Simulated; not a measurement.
Worked example: self-consistent single point of CsCdCl3 (Pm-3m, 5 atoms in the cell) in the unnamed code.

Method: LDA (PW92) with spin-orbit coupling, PAW files made with PBE (plane waves; the unnamed code).

```yaml
crystal:
  lattice:
    - [5.32020, 0.00000, 0.00000]
    - [0.00000, 5.32020, 0.00000]
    - [0.00000, 0.00000, 5.32020]
  atoms:
    - { symbol: Cs, position: [0.00000, 0.00000, 0.00000] }
    - { symbol: Cd, position: [0.50000, 0.50000, 0.50000] }
    - { symbol: Cl, position: [0.00000, 0.50000, 0.50000] }
    - { symbol: Cl, position: [0.50000, 0.00000, 0.50000] }
    - { symbol: Cl, position: [0.50000, 0.50000, 0.00000] }
```

Reference input (self-consistent single point, DFT, LDA (PW92), plane waves, PAW files made with PBE): basis.ecutwfc = 30.9 Ry; kpoints.mp_grid.grid = 5 5 5; hamiltonian.xc = lda; hamiltonian.pseudopotentials = {kind: paw} (the program's default PAW files); scf.occupations.method = fixed. This run's input differs from it in these lines:

Unnamed-code input:
```diff
@@ -18,3 +18,6 @@
   xc: lda
-  pseudopotentials: { paw: { folder: ./paw }, kind: paw }
+  pseudopotentials: { paw: { folder: ./paw }, kind: paw_fr }
+magnetization:
+  noncollinear: true
+  spin_orbit: true
 scf:
```

Log, with long lists cut:

```
SCF iter   1: F=—  HF=-16771.159656 eV  |F-HF|=—  |Δ(HF+E_count)|=         —  Δρ=4.96e-2  dr2=4.91e0  dr2_m=0.00e0 (ungated)  ethr=3.10e-3  |M|=0.00e0 ∫|m|=0.00e0 μB  |m|>n=0.0e0 m-floor=0.0e0 τ_xc=0.0e0  β_m=0.30  ⟨swp⟩=7.9  Hψ=1334  notcnv=0  defer=58
all-band conjugate gradients solve this SCF's bands
preconditioner: auto → Resta (q_TF=auto, 2.270 Å⁻¹)
spin=Noncollinear: Resta preconditioning applied to the charge; magnetization (m_x, m_y, m_z) channels mix plain (no charge-response kernel on spin).
   [... lines left out ...]
SCF iter   7: F=—  HF=-16769.142556 eV  |F-HF|=—  |Δ(HF+E_count)|=   7.17e-5  Δρ=1.18e-5  dr2=1.50e-7  dr2_m=0.00e0 (ungated)  ethr=1.10e-8  |M|=0.00e0 ∫|m|=0.00e0 μB  |m|>n=0.0e0 m-floor=0.0e0 τ_xc=0.0e0  β_m=0.98  ⟨swp⟩=2.0  Hψ=493  notcnv=0  defer=60
SCF iter   8: F=-16769.142556 eV  HF=-16769.142556 eV  |F-HF|=1.44e-8  |Δ(HF+E_count)|=   8.90e-8  Δρ=4.51e-6  dr2=2.74e-8  dr2_m=0.00e0 (ungated)  ethr=2.00e-10  |M|=0.00e0 ∫|m|=0.00e0 μB  |m|>n=0.0e0 m-floor=0.0e0 τ_xc=0.0e0  ⟨swp⟩=20.1  Hψ=2026  notcnv=0
SCF 1 converged in 8 iterations: F = -16769.142556 eV  dr2 = 2.74e-8
Magnetization: |M| = 0.0000 μB,  M = (+0.0000, +0.0000, +0.0000) μB
Absolute magnetization: 0.0000 μB (∫|m|)
  site 0: m = (+0.0000, +0.0000, +0.0000) μB, |m| = 0.0000 μB  (R = 1.55 Å)
  site 1: m = (+0.0000, +0.0000, +0.0000) μB, |m| = 0.0000 μB  (R = 1.10 Å)
  site 2: m = (+0.0000, +0.0000, +0.0000) μB, |m| = 0.0000 μB  (R = 1.10 Å)
  site 3: m = (+0.0000, +0.0000, +0.0000) μB, |m| = 0.0000 μB  (R = 1.10 Å)
  site 4: m = (+0.0000, +0.0000, +0.0000) μB, |m| = 0.0000 μB  (R = 1.10 Å)
Free energy (F): -16769.142556 eV
Internal energy: -16769.142556 eV  (E = F + TS)
E sigma→0 (E₀):  -16769.142556 eV
Fermi energy:    2.760867 eV
--- Forces (eV/Å), atoms counted from 1 ---
  atom   1  Cs     0.00000000    -0.00000000     0.00000000
   [... zero for the other atoms too ...]
--- Stress (GPa, compression-positive) ---
       -3.785442      -0.000000       0.000000
       -0.000000      -3.785442       0.000000
        0.000000       0.000000      -3.785442
  P = ⅓ Tr σ = -3.7854 GPa (-37.854 kbar)
  The stress holds the Pulay correction. Without it, at fixed plane waves, as pw.x and ABINIT print it: P = -3.8025 GPa
```

The run converged in 8 iterations. Against the reference run the pressure moves little (-3.77 to -3.79 GPa) and the gap on the mesh goes from 1.508 to 1.486 eV.

The starting cell comes from a database of computed structures (which also holds hypothetical and non-ambient phases and stackings), without a prior relaxation at this level. Its lattice was rescaled by a random factor within 2.5 % of one. With a pressure of about -4 GPa the cell is away from its equilibrium volume at this level. The unnamed code's pressure includes its estimate of the finite-basis (Pulay) stress.
